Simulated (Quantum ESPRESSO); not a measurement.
A working Quantum ESPRESSO input for GeRh (Pnma, 8 atoms in the cell) (DFT, PBEsol, plane waves, GBRV 1.5 ultrasoft (PBESOL) pseudopotentials):

```fortran
&CONTROL
    calculation = 'scf'
    prefix = 'pwscf'
    outdir = './tmp/'
    pseudo_dir = './'
    tprnfor = .true.
    tstress = .true.
/
&SYSTEM
    ibrav = 0
    celldm(1) = 10.7714389104
    nat = 8
    ntyp = 2
    ecutwfc = 50
    ecutrho = 400
    occupations = 'smearing'
    smearing = 'marzari-vanderbilt'
    degauss = 0.0036749
/
&ELECTRONS
    conv_thr = 1.0d-9
    mixing_beta = 0.3
/
ATOMIC_SPECIES
Rh   102.9055  rh_pbesol_v1.4.uspp.F.UPF
Ge    72.6300  ge_pbesol_v1.4.uspp.F.UPF
ATOMIC_POSITIONS {crystal}
Rh    0.9930000000    0.7500000000    0.2020000000
Rh    0.0070000000    0.2500000000    0.7980000000
Rh    0.5070000000    0.2500000000    0.7020000000
Rh    0.4930000000    0.7500000000    0.2980000000
Ge    0.8090000000    0.7500000000    0.5640000000
Ge    0.1910000000    0.2500000000    0.4360000000
Ge    0.6910000000    0.2500000000    0.0640000000
Ge    0.3090000000    0.7500000000    0.9360000000
K_POINTS {automatic}
3 5 2  0 0 0
CELL_PARAMETERS {alat}
   1.0000000000     0.0000000000     0.0000000000
   0.0000000000     0.5701754386     0.0000000000
   0.0000000000     0.0000000000     1.1368421053
```

The run converged in 11 iterations: free energy E − TS -20922.1411 eV; Fermi level (on the code's own zero) 16.41 eV; pressure -2.48 GPa; largest force (vector length) 0.244 eV/Å. Each of these slips is then made, one at a time:

(1)
```diff
-CELL_PARAMETERS {alat}
+CELL_PARAMETERS {bohr}
```

(2)
```diff
-    ntyp = 2
+    ntyp = 1
```

(3)
```diff
+    nbnd = 58
```

Task: Predict the outcome of each change.

Result: 
(1) The cell or its scale given twice. The program stopped before any SCF iteration.
```
Error in routine cell_base_init (1):
lattice parameter specified twice
```

(2) A species count that does not match the list of species. The program stopped before any SCF iteration.
```
Error in routine read_cards (5):
species Ge in ATOMIC_POSITIONS is nonexistent
```

(3) Too few bands. The run converged in 14 iterations, and against the sound input the free energy is nearly the same (within 1 meV/atom), the pressure moves little (-2.48 to -2.45 GPa) and the largest force hardly changes (0.244 to 0.240 eV/Å).

The starting cell comes from a database of published, mostly measured structures (it also holds non-ambient and calculated ones), without a prior relaxation at this level. Spin polarisation is off. Without a gap this mesh is coarse (it stands for a supercell whose shortest vector is 13 Å).

Left out of this page: 4 runs of the series outside the window shown, repeating another row's setting, or not comparable.
